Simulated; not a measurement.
We look at the work of separation: the energy to part the stack into its two relaxed parts, divided by the in-plane area. Reaction: cell C → cell A + cell B.

Cell A: a slab of Ru (hcp, P6₃/mmc) cut along (0001), 60 atoms, rectangular cell of 8.10 × 9.35 Å (75.7 Å²), symmetry P-6m2 within 0.02 Å, 8.4 Å thick under 16 Å of vacuum, in-plane vectors held at the crystal's; planes from bottom to top: Ru12 × 5; all atoms within 0.5 Å of the crystal's sites, so no reconstruction; spin state with PBE: run without spin, k-point mesh 5×4×1.
```
CELL_PARAMETERS angstrom
      8.09859     0.00000     0.00000
      0.00000     9.35145     0.00000
      0.00000     0.00000    24.57450
ATOMIC_POSITIONS crystal
  Ru 0.00000 0.99997 0.32857
  Ru 0.33333 0.99997 0.32857
  Ru 0.66667 0.99997 0.32857
  Ru 0.16667 0.24997 0.32857
  Ru 0.50000 0.24997 0.32857
  Ru 0.83333 0.24997 0.32857
  Ru 0.00000 0.49997 0.32857
  Ru 0.33333 0.49997 0.32857
  Ru 0.66667 0.49997 0.32857
  Ru 0.16667 0.74997 0.32857
  Ru 0.50000 0.74997 0.32857
  Ru 0.83333 0.74997 0.32857
  Ru 0.00000 0.16668 0.41265
  Ru 0.33333 0.16668 0.41265
  Ru 0.66667 0.16668 0.41265
  Ru 0.16667 0.41668 0.41265
  Ru 0.50000 0.41668 0.41265
  Ru 0.83333 0.41668 0.41265
  Ru 0.00000 0.66668 0.41265
  Ru 0.33333 0.66668 0.41265
  Ru 0.66667 0.66668 0.41265
  Ru 0.16667 0.91668 0.41265
  Ru 0.50000 0.91668 0.41265
  Ru 0.83333 0.91668 0.41265
  Ru 0.00000 0.00003 0.50000
  Ru 0.33333 0.00003 0.50000
  Ru 0.66667 0.00003 0.50000
  Ru 0.16667 0.25003 0.50000
  Ru 0.50000 0.25003 0.50000
  Ru 0.83333 0.25003 0.50000
  Ru 0.00000 0.50003 0.50000
  Ru 0.33333 0.50003 0.50000
  Ru 0.66667 0.50003 0.50000
  Ru 0.16667 0.75003 0.50000
  Ru 0.50000 0.75003 0.50000
  Ru 0.83333 0.75003 0.50000
  Ru 0.00000 0.16668 0.58735
  Ru 0.33333 0.16668 0.58735
  Ru 0.66667 0.16668 0.58735
  Ru 0.16667 0.41668 0.58735
  Ru 0.50000 0.41668 0.58735
  Ru 0.83333 0.41668 0.58735
  Ru 0.00000 0.66668 0.58735
  Ru 0.33333 0.66668 0.58735
  Ru 0.66667 0.66668 0.58735
  Ru 0.16667 0.91668 0.58735
  Ru 0.50000 0.91668 0.58735
  Ru 0.83333 0.91668 0.58735
  Ru 0.00000 0.99997 0.67143
  Ru 0.33333 0.99997 0.67143
  Ru 0.66667 0.99997 0.67143
  Ru 0.16667 0.24997 0.67143
  Ru 0.50000 0.24997 0.67143
  Ru 0.83333 0.24997 0.67143
  Ru 0.00000 0.49997 0.67143
  Ru 0.33333 0.49997 0.67143
  Ru 0.66667 0.49997 0.67143
  Ru 0.16667 0.74997 0.67143
  Ru 0.50000 0.74997 0.67143
  Ru 0.83333 0.74997 0.67143
```

Cell B: a stack of composition Si15H8O34 on the in-plane vectors of Ru (hcp, P6₃/mmc) (0001), but not a cut of that crystal, 57 atoms, rectangular cell of 8.10 × 9.35 Å (75.7 Å²), symmetry P1 within 0.02 Å, 10.5 Å thick under 16 Å of vacuum, so it may be strained; planes from bottom to top: Si3H4O8 | Si7O14 | Si5H2O10 | HO × 2, its two faces unlike (dipole correction applied); a model cell; spin state with PBE: run without spin, k-point mesh 5×4×1.
```
CELL_PARAMETERS angstrom
      8.09859     0.00000     0.00000
      0.00000     9.35145     0.00000
      0.00000     0.00000    26.83529
ATOMIC_POSITIONS crystal
  O  0.60728 0.11644 0.61861
  O  0.23014 0.78121 0.42162
  O  0.78611 0.49993 0.50737
  O  0.27516 0.16679 0.62357
  O  0.73651 0.72569 0.39532
  O  0.94850 0.10664 0.61963
  O  0.78350 0.04475 0.53822
  O  0.52142 0.66211 0.57327
  O  0.58773 0.32013 0.46601
  O  0.12423 0.04388 0.44556
  O  0.25886 0.29461 0.46378
  O  0.54483 0.87676 0.50843
  O  0.38890 0.55402 0.45924
  O  0.92524 0.26249 0.46938
  O  0.99309 0.54008 0.66983
  O  0.38080 0.91505 0.59465
  O  0.26449 0.75871 0.52090
  O  0.40384 0.40460 0.54394
  O  0.80451 0.45015 0.40768
  O  0.85611 0.78359 0.50637
  O  0.97960 0.90603 0.37262
  O  0.04867 0.35765 0.59215
  O  0.28300 0.99566 0.35794
  O  0.98212 0.62582 0.57557
  O  0.27161 0.54709 0.62016
  O  0.75109 0.97603 0.44154
  O  0.66284 0.97413 0.34898
  O  0.58227 0.43527 0.62776
  O  0.06898 0.58680 0.47720
  O  0.12804 0.13783 0.53594
  Si 0.41198 0.39252 0.48319
  Si 0.42266 0.04837 0.63157
  Si 0.78603 0.89361 0.38904
  Si 0.73536 0.91980 0.49851
  Si 0.24253 0.67217 0.46840
  Si 0.92286 0.62404 0.51729
  Si 0.07456 0.51693 0.61498
  Si 0.77855 0.38032 0.46252
  Si 0.15816 0.93338 0.39995
  Si 0.10270 0.19110 0.59288
  Si 0.77785 0.03451 0.59936
  Si 0.44536 0.50901 0.59146
  Si 0.10602 0.18839 0.47825
  Si 0.75406 0.57165 0.36696
  Si 0.43051 0.80390 0.55101
  H  0.87392 0.52907 0.67146
  H  0.40208 0.98388 0.36153
  H  0.67901 0.95038 0.31419
  H  0.59261 0.33132 0.62584
  O  0.43316 0.00147 0.68986
  H  0.33327 0.96785 0.70578
  O  0.75894 0.87060 0.61915
  H  0.84098 0.79933 0.60974
  O  0.89420 0.57719 0.32289
  H  0.00795 0.58859 0.33323
  O  0.57513 0.54072 0.34092
  H  0.56020 0.44768 0.32584
```

Cell C: a stack of composition Ru60Si15H8O34 built on Ru (hcp, P6₃/mmc) (0001), with 60 atoms on that crystal's sites, 117 atoms, rectangular cell of 8.10 × 9.35 Å (75.7 Å²), symmetry P1 within 0.02 Å, 20.2 Å thick under 17 Å of vacuum, in-plane vectors held at the crystal's, which may strain the added film; planes from bottom to top: Ru12 × 5 | H3O2 | SiHO3 | Si2O3 | Si6O11 | SiO4 | Si5H3O10 | HO, its two faces unlike (dipole correction applied); spin state with PBE: run without spin, k-point mesh 5×4×1.
```yaml
crystal:
  lattice:
    - [8.09859, 0.00000, 0.00000]
    - [0.00000, 9.35145, 0.00000]
    - [0.00000, 0.00000, 37.61352]
  atoms:
    - { symbol: Ru, position: [0.97755, 0.04528, 0.22577] }
    - { symbol: Ru, position: [0.31069, 0.04526, 0.22573] }
    - { symbol: Ru, position: [0.64402, 0.04522, 0.22579] }
    - { symbol: Ru, position: [0.14418, 0.29540, 0.22582] }
    - { symbol: Ru, position: [0.47731, 0.29543, 0.22583] }
    - { symbol: Ru, position: [0.81077, 0.29533, 0.22584] }
    - { symbol: Ru, position: [0.97731, 0.54528, 0.22581] }
    - { symbol: Ru, position: [0.31079, 0.54506, 0.22583] }
    - { symbol: Ru, position: [0.64417, 0.54527, 0.22579] }
    - { symbol: Ru, position: [0.14405, 0.79541, 0.22583] }
    - { symbol: Ru, position: [0.47748, 0.79537, 0.22584] }
    - { symbol: Ru, position: [0.81073, 0.79548, 0.22581] }
    - { symbol: Ru, position: [0.97733, 0.21189, 0.28080] }
    - { symbol: Ru, position: [0.31075, 0.21191, 0.28076] }
    - { symbol: Ru, position: [0.64419, 0.21189, 0.28080] }
    - { symbol: Ru, position: [0.14411, 0.46208, 0.28075] }
    - { symbol: Ru, position: [0.47740, 0.46215, 0.28075] }
    - { symbol: Ru, position: [0.81077, 0.46210, 0.28074] }
    - { symbol: Ru, position: [0.97743, 0.71194, 0.28073] }
    - { symbol: Ru, position: [0.31075, 0.71197, 0.28074] }
    - { symbol: Ru, position: [0.64411, 0.71201, 0.28075] }
    - { symbol: Ru, position: [0.14413, 0.96205, 0.28069] }
    - { symbol: Ru, position: [0.47744, 0.96201, 0.28073] }
    - { symbol: Ru, position: [0.81069, 0.96192, 0.28074] }
    - { symbol: Ru, position: [0.97778, 0.04512, 0.33780] }
    - { symbol: Ru, position: [0.31060, 0.04512, 0.33785] }
    - { symbol: Ru, position: [0.64386, 0.04509, 0.33781] }
    - { symbol: Ru, position: [0.14414, 0.29561, 0.33782] }
    - { symbol: Ru, position: [0.47719, 0.29569, 0.33778] }
    - { symbol: Ru, position: [0.81095, 0.29609, 0.33778] }
    - { symbol: Ru, position: [0.97711, 0.54514, 0.33800] }
    - { symbol: Ru, position: [0.31074, 0.54496, 0.33788] }
    - { symbol: Ru, position: [0.64442, 0.54513, 0.33803] }
    - { symbol: Ru, position: [0.14391, 0.79548, 0.33776] }
    - { symbol: Ru, position: [0.47763, 0.79523, 0.33780] }
    - { symbol: Ru, position: [0.81072, 0.79509, 0.33788] }
    - { symbol: Ru, position: [0.97713, 0.21197, 0.39470] }
    - { symbol: Ru, position: [0.31078, 0.21174, 0.39490] }
    - { symbol: Ru, position: [0.64432, 0.21270, 0.39436] }
    - { symbol: Ru, position: [0.14443, 0.46206, 0.39526] }
    - { symbol: Ru, position: [0.47698, 0.46205, 0.39522] }
    - { symbol: Ru, position: [0.81085, 0.46194, 0.39534] }
    - { symbol: Ru, position: [0.97796, 0.71212, 0.39491] }
    - { symbol: Ru, position: [0.31044, 0.71216, 0.39466] }
    - { symbol: Ru, position: [0.64392, 0.71209, 0.39508] }
    - { symbol: Ru, position: [0.14417, 0.96138, 0.39507] }
    - { symbol: Ru, position: [0.47709, 0.96140, 0.39506] }
    - { symbol: Ru, position: [0.81085, 0.96163, 0.39497] }
    - { symbol: Ru, position: [0.97696, 0.04564, 0.44999] }
    - { symbol: Ru, position: [0.31090, 0.04527, 0.45024] }
    - { symbol: Ru, position: [0.64408, 0.04649, 0.44964] }
    - { symbol: Ru, position: [0.14560, 0.29321, 0.44960] }
    - { symbol: Ru, position: [0.47584, 0.29304, 0.44955] }
    - { symbol: Ru, position: [0.81087, 0.29106, 0.44938] }
    - { symbol: Ru, position: [0.97872, 0.54616, 0.45053] }
    - { symbol: Ru, position: [0.31074, 0.54463, 0.44974] }
    - { symbol: Ru, position: [0.64292, 0.54577, 0.45054] }
    - { symbol: Ru, position: [0.14463, 0.79599, 0.44985] }
    - { symbol: Ru, position: [0.47707, 0.79622, 0.44984] }
    - { symbol: Ru, position: [0.81026, 0.79862, 0.44947] }
    - { symbol: O, position: [0.61599, 0.05625, 0.72069] }
    - { symbol: O, position: [0.27040, 0.74873, 0.57164] }
    - { symbol: O, position: [0.80547, 0.45287, 0.63046] }
    - { symbol: O, position: [0.28372, 0.10155, 0.72271] }
    - { symbol: O, position: [0.80888, 0.68481, 0.55635] }
    - { symbol: O, position: [0.95909, 0.03961, 0.72073] }
    - { symbol: O, position: [0.78531, 0.96980, 0.66489] }
    - { symbol: O, position: [0.53091, 0.62363, 0.68634] }
    - { symbol: O, position: [0.59988, 0.26774, 0.60407] }
    - { symbol: O, position: [0.15676, 0.99095, 0.60140] }
    - { symbol: O, position: [0.26728, 0.25092, 0.60663] }
    - { symbol: O, position: [0.58128, 0.79377, 0.63141] }
    - { symbol: O, position: [0.40581, 0.50126, 0.59531] }
    - { symbol: O, position: [0.93697, 0.20822, 0.60624] }
    - { symbol: O, position: [0.02536, 0.57697, 0.74262] }
    - { symbol: O, position: [0.40070, 0.88674, 0.68604] }
    - { symbol: O, position: [0.28691, 0.69636, 0.64122] }
    - { symbol: O, position: [0.42967, 0.37107, 0.65916] }
    - { symbol: O, position: [0.81153, 0.39288, 0.56102] }
    - { symbol: O, position: [0.89580, 0.72176, 0.64426] }
    - { symbol: O, position: [0.02022, 0.89631, 0.54201] }
    - { symbol: O, position: [0.05190, 0.30135, 0.71992] }
    - { symbol: O, position: [0.32453, 0.99714, 0.53843] }
    - { symbol: O, position: [0.05607, 0.50781, 0.67350] }
    - { symbol: O, position: [0.30619, 0.47311, 0.71919] }
    - { symbol: O, position: [0.81114, 0.91866, 0.59550] }
    - { symbol: O, position: [0.68608, 0.93593, 0.53225] }
    - { symbol: O, position: [0.62540, 0.38775, 0.71708] }
    - { symbol: O, position: [0.08218, 0.55089, 0.60382] }
    - { symbol: O, position: [0.11614, 0.13370, 0.66237] }
    - { symbol: Si, position: [0.42769, 0.34697, 0.61635] }
    - { symbol: Si, position: [0.42960, 0.98253, 0.72161] }
    - { symbol: Si, position: [0.83258, 0.85934, 0.55507] }
    - { symbol: Si, position: [0.77055, 0.84990, 0.63373] }
    - { symbol: Si, position: [0.26504, 0.62511, 0.60174] }
    - { symbol: Si, position: [0.95966, 0.55991, 0.63856] }
    - { symbol: Si, position: [0.10619, 0.46771, 0.71403] }
    - { symbol: Si, position: [0.79071, 0.32569, 0.60081] }
    - { symbol: Si, position: [0.19643, 0.90958, 0.56340] }
    - { symbol: Si, position: [0.10400, 0.14493, 0.70542] }
    - { symbol: Si, position: [0.78590, 0.96892, 0.70831] }
    - { symbol: Si, position: [0.47357, 0.45980, 0.69538] }
    - { symbol: Si, position: [0.11720, 0.14615, 0.61918] }
    - { symbol: Si, position: [0.81133, 0.53324, 0.53605] }
    - { symbol: Si, position: [0.45022, 0.74949, 0.66201] }
    - { symbol: H, position: [0.93874, 0.64276, 0.73487] }
    - { symbol: H, position: [0.44259, 0.97415, 0.53899] }
    - { symbol: H, position: [0.68872, 0.92073, 0.50590] }
    - { symbol: H, position: [0.62352, 0.28484, 0.72098] }
    - { symbol: O, position: [0.43648, 0.87921, 0.75686] }
    - { symbol: H, position: [0.34247, 0.81781, 0.76159] }
    - { symbol: O, position: [0.78127, 0.80720, 0.72560] }
    - { symbol: H, position: [0.68096, 0.78194, 0.73848] }
    - { symbol: O, position: [0.98295, 0.52709, 0.51184] }
    - { symbol: H, position: [0.03994, 0.43443, 0.51156] }
    - { symbol: O, position: [0.64052, 0.52651, 0.51150] }
    - { symbol: H, position: [0.57899, 0.43638, 0.51245] }
```

Computed with an electronic-structure code (plane waves, PAW), the program's default PAW set, cutoff 420 eV, 500 eV for r2SCAN. The structures are at rest with PBE+D3(BJ), within the held lattices; other levels are single points on them. Neutral cells; Fermi-Dirac smearing of at most 0.10 eV in the solids, energies taken to zero width. The lattices are those relaxed with PBE+D3(BJ) or held as stated, so at other levels the solids can be strained, which adds to the spread. Larger cells are relaxed from a start prepared with the learned potential CHGNet, on a coarser mesh till forces fall under 0.03 eV/Å, which some starts already meet. A dispersion term (D3(BJ), or D4 for r2SCAN) was computed beside these levels and is taken off wherever the name lacks it. The PAW files were made for PBE and serve at the other functionals too. Space groups of crystals are read within 0.01 Å. Nuclei at rest; no vibrational terms. Cells are local rest points, mostly with their start's symmetry. No Hubbard U is applied. No correction for cell size.

Predict the value from r2SCAN+D4.

0.34 J/m², for cell C → cell A + cell B.

List the value at the remaining levels and say how far they part.


```tsv
Method	value (J/m²)	less r2SCAN+D4
PBE	0.05	-0.29
PBE+D3(BJ)	0.40	0.06
r2SCAN	0.17	-0.17
```

The levels shown span 0.35 J/m², from PBE (0.05) to PBE+D3(BJ) (0.40).

The program is an electronic-structure code.
